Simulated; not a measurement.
The slab is Si(111) 1x1 surface, 6 top atoms, 3 bilayers, bottom bilayer H-capped and fixed, every top atom capped by H; cell 11.5 x 6.6 Å; two neighbouring H replaced by OH; about 7 Å thick over the host's atoms, 18 atoms held. Computed with PBE-D3(BJ) (plane waves to 420 eV, PAW). k mesh 1 x 2 x 1. The slab states were run without spin polarisation. Slab thickness, cell and mesh are as stated and are not converged limits. Energies are static: no zero-point or thermal part. Each state was relaxed from one prepared geometry.

End state of this step: TMA exchanges a ligand with a surface O-H group and alkane forms. Atoms near the product:

| atom | x (Å) | y (Å) | z (Å) |
|---|---|---|---|
| Si(15) | 3.830 | 0.018 | 9.494 |
| H(29) | 3.830 | 0.014 | 11.000 |
| O(46) | 5.754 | 3.400 | 11.170 |
| H(47) | 4.145 | 1.763 | 12.736 |
| O(48) | 1.840 | 3.432 | 11.205 |
| H(49) | 2.646 | 3.143 | 11.662 |
| Al(a0) | 6.408 | 3.727 | 12.725 |
| C(a1) | 5.783 | 5.355 | 13.608 |
| H(a2) | 4.826 | 5.698 | 13.190 |
| H(a3) | 5.661 | 5.221 | 14.693 |
| H(a4) | 6.508 | 6.170 | 13.465 |
| C(a5) | 7.724 | 2.480 | 13.453 |
| H(a6) | 8.692 | 2.979 | 13.610 |
| H(a7) | 7.410 | 2.084 | 14.430 |
| H(a8) | 7.896 | 1.630 | 12.778 |
| C(a9) | 3.831 | 2.059 | 13.744 |
| H(a10) | 4.613 | 1.779 | 14.460 |
| H(a11) | 3.648 | 3.141 | 13.796 |
| H(a12) | 2.906 | 1.530 | 14.000 |

Task: What energy does it take to move CH4 into the gas, one a cell, with the surface relaxed behind it, and what are its closest contacts before it leaves?

Result: 0.22 eV. Its closest contacts to the rest of the cell: H(47)...H(49) 2.30 Å, H(a11)...H(49) 2.36 Å, H(47)...H(29) 2.48 Å.

Here TMA is trimethylaluminium monomer, Al(CH3)3.
